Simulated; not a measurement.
## Input and output of a self-consistent single point for LaNiGe3 (I4mm, 5 atoms in the cell) (unnamed code)

Method of the run: PBEsol, PAW files made with PBE (plane waves; the unnamed code).

The input file:

Unnamed-code input:
```yaml
crystal:
  lattice:
    - [-2.20741300, 2.20741300, 4.85508900]
    - [2.20741300, -2.20741300, 4.85508900]
    - [2.20741300, 2.20741300, -4.85508900]
  atoms:
    - { symbol: La, position: [0.57190000, 0.57190000, 0.00000000] }
    - { symbol: Ni, position: [0.23409000, 0.23409000, 0.00000000] }
    - { symbol: Ge, position: [0.82993000, 0.32993000, 0.50000000] }
    - { symbol: Ge, position: [0.32993000, 0.82993000, 0.50000000] }
    - { symbol: Ge, position: [0.99096000, 0.99096000, 0.00000000] }
kpoints:
  mp_grid:
    grid: [6, 6, 6]
hamiltonian:
  xc: pbesol
  pseudopotentials:
    paw: { folder: ./paw }
    kind: paw
scf:
  occupations:
    method: gaussian
    width: 0.2
output:
  forces: true
  eigenvalues: true
  stress: true
```

Output (repeated stretches shortened):

```
WARN basis.ecutwfc = 420 eV, the default
Pseudopotentials: kind: paw
Pseudopotential: La, paw, valence charge 11
Pseudopotential: Ni, paw, valence charge 18
Pseudopotential: Ge, paw, valence charge 14
Crystal: 5 atoms, lattice volume = 94.629 Å³
Basis set: ecut = 420 eV, 1865 PW (Γ), exchange–correlation on 80×80×80 points (8 copies of the dense FFT grid, shifted against one another)
Bands: 43, of which v1, the nominal top of the filled ones, is band 36 counted from 1 (35 counted from 0)
Symmetry: 8 space group operations
Space group: I4mm (ITA 107), of the structure as read, at distance tolerance 4.6e-5 Å
k-points: 30 of 216 (time reversal used)
PAW frozen core: La, regenerated for the run's functional, and the local potential with it
PAW frozen core: Ni, regenerated for the run's functional, and the local potential with it
PAW frozen core: Ge, regenerated for the run's functional, and the local potential with it
Initial density: superposition of atomic densities (chi_scale 0.1, normalization cell, long waves kept (reshape's long-wave potential 0.00 eV rms))
Initial wavefunctions: pseudopotential atomic-orbital guess
Eigensolver: davidson
Functional: x = pbesol(κ = 0.804, μ = 0.12345679012345678), c = pbesol(β = 0.046)
SCF iter   1: F=—  HF=-24731.889904 eV  |F-HF|=—  |Δ(HF+E_count)|=         —  Δρ=6.64e-2  dr2=7.29e0  ethr=3.10e-3  ⟨swp⟩=5.0  Hψ=4323  notcnv=0
all-band conjugate gradients solve this SCF's bands
preconditioner: auto → Kerker (q_TF=auto, 2.601 Å⁻¹)
SCF iter   2: F=—  HF=-24730.886949 eV  |F-HF|=—  |Δ(HF+E_count)|=    1.00e0  Δρ=3.02e-2  dr2=1.61e0  ethr=3.10e-3  ⟨swp⟩=3.7  Hψ=2845  notcnv=0
SCF iter   3: F=—  HF=-24730.510514 eV  |F-HF|=—  |Δ(HF+E_count)|=   3.76e-1  Δρ=1.54e-2  dr2=5.27e-1  ethr=2.27e-3  ⟨swp⟩=2.8  Hψ=1997  notcnv=0  defer=8
SCF iter   4: F=—  HF=-24730.399336 eV  |F-HF|=—  |Δ(HF+E_count)|=   1.11e-1  Δρ=8.06e-3  dr2=5.59e-2  ethr=7.42e-4  ⟨swp⟩=2.8  Hψ=1985  notcnv=0  defer=11
SCF iter   5: F=—  HF=-24730.396145 eV  |F-HF|=—  |Δ(HF+E_count)|=   3.19e-3  Δρ=2.43e-3  dr2=5.82e-3  ethr=7.87e-5  ⟨swp⟩=2.9  Hψ=2550  notcnv=0  defer=39
SCF iter   6: F=—  HF=-24730.394173 eV  |F-HF|=—  |Δ(HF+E_count)|=   1.97e-3  Δρ=6.52e-4  dr2=5.05e-4  ethr=8.20e-6  ⟨swp⟩=2.0  Hψ=2164  notcnv=0  defer=39
SCF iter   7: F=—  HF=-24730.394040 eV  |F-HF|=—  |Δ(HF+E_count)|=   1.33e-4  Δρ=5.93e-4  dr2=3.47e-4  ethr=7.11e-7  ⟨swp⟩=2.0  Hψ=2309  notcnv=0  defer=39
SCF iter   8: F=—  HF=-24730.393992 eV  |F-HF|=—  |Δ(HF+E_count)|=   4.80e-5  Δρ=1.79e-4  dr2=3.27e-5  ethr=4.89e-7  ⟨swp⟩=2.0  Hψ=1593  notcnv=0  defer=39
SCF iter   9: F=—  HF=-24730.393988 eV  |F-HF|=—  |Δ(HF+E_count)|=   4.65e-6  Δρ=3.65e-5  dr2=1.68e-6  ethr=4.60e-8  ⟨swp⟩=2.2  Hψ=2237  notcnv=0  defer=33
SCF iter  10: F=—  HF=-24730.393987 eV  |F-HF|=—  |Δ(HF+E_count)|=   4.33e-7  Δρ=1.30e-5  dr2=1.44e-7  ethr=2.37e-9  ⟨swp⟩=2.0  Hψ=2260  notcnv=0  defer=31
SCF iter  11: F=-24730.393987 eV  HF=-24730.393987 eV  |F-HF|=3.68e-8  |Δ(HF+E_count)|=   2.83e-7  Δρ=7.05e-6  dr2=4.59e-8  ethr=1.41e-10  ⟨swp⟩=10.6  Hψ=6549  notcnv=0
SCF 1 converged in 11 iterations: F = -24730.393987 eV  dr2 = 4.59e-8
SCF converged after 11 iterations
Free energy (F): -24730.393987 eV
Harris-Foulkes:  -24730.393987 eV  (|F-HF|=3.68e-8)
Internal energy: -24730.353579 eV  (E = F + TS)
E sigma→0 (E₀):  -24730.373783 eV
Entropy (-TS):   -0.040407 eV (-8.081 meV/atom)
Fermi energy:    13.129159 eV
--- Per-component energies (eV) ---
  E_band       = -659.098883
  E_kinetic    = 807.776690
  E_local      = -10470.249315  (includes V_loc(G=0)·N_el)
  E_nonlocal   = 628.680410
  E_hartree    = 5202.784690
  E_xc         = -470.373517
  E_vxc        = -489.493454  (∫ρ·V_xc dr)
  E_paw        = -12865.628843  (= ΣΔE_a)
  E_vpaw       = -1541.380451  (= ΣTr[D̂ρ^β])
  E_aug_tail   = 0.000937  (compensation charges beyond the density's cutoff)
  E_ewald      = -7566.464769
  E_core_change = 3.120139  (= ΣΔE_core)
  E_smearing   = -0.040407  (= −TS)
  E_closure    = -0.000000  (closes the sum)
  Σ components = -24730.393987   (vs F -24730.393987, Δ=0.00e0)
--- Forces (eV/Å), atoms counted from 1 ---
  atom   1  La     0.00000000     0.00000000    -0.05254945
  atom   2  Ni     0.00000000     0.00000000    -0.04810627
  atom   3  Ge    -0.00000000    -0.00000000    -0.01742289
  atom   4  Ge     0.00000000     0.00000000    -0.01742289
  atom   5  Ge    -0.00000000     0.00000000     0.13544161
  max |Σ_I F_I| component: 5.99e-5 eV/Å
--- Stress (GPa, compression-positive) ---
       -2.819116       0.000000       0.000000
        0.000000      -2.819116       0.000000
        0.000000       0.000000      -3.396047
  P = ⅓ Tr σ = -3.0114 GPa (-30.114 kbar)
  The stress holds the Pulay correction. Without it, at fixed plane waves, as pw.x and ABINIT print it: P = -3.0464 GPa
--- Band table (eV; the first three rows and the last of 30) ---
  k-point 0: bands = ["-90.0808", "-50.6447", "-50.6447", "-50.6125", "-19.6014", "-11.4943", "-11.4863", "-11.4765", "-11.4765", "-11.4493", "-11.3966", "-11.3933", "-11.3717", "-11.3685", "-11.3674", "-11.3674", "-11.3405", "-11.3197", "-11.3197", [...]
  k-point 1: bands = ["-90.0808", "-50.6447", "-50.6447", "-50.6125", "-19.5956", "-11.4976", "-11.4784", "-11.4729", "-11.4637", "-11.4572", "-11.3920", "-11.3878", "-11.3864", "-11.3841", "-11.3652", "-11.3561", "-11.3446", "-11.3210", "-11.3208", [...]
  k-point 2: bands = ["-90.0808", "-50.6447", "-50.6447", "-50.6125", "-19.5845", "-11.4943", "-11.4825", "-11.4728", "-11.4523", "-11.4450", "-11.4157", "-11.4049", "-11.3790", "-11.3699", "-11.3608", "-11.3521", "-11.3475", "-11.3252", "-11.3239", [...]
  k-point 29: bands = ["-90.0808", "-50.6447", "-50.6447", "-50.6125", "-19.5994", "-11.4945", "-11.4856", "-11.4780", "-11.4780", "-11.4485", "-11.3962", "-11.3949", "-11.3717", "-11.3690", "-11.3672", "-11.3672", "-11.3398", "-11.3175", [...]
```

The run converged in 11 iterations.

The starting cell comes from a database of computed structures (which also holds hypothetical and non-ambient phases and stackings), without a prior relaxation at this level. Its lattice was rescaled by a random factor within 2.5 % of one. Spin polarisation is off. With a pressure of about -3 GPa the cell is away from its equilibrium volume at this level. The unnamed code's pressure includes its estimate of the finite-basis (Pulay) stress.
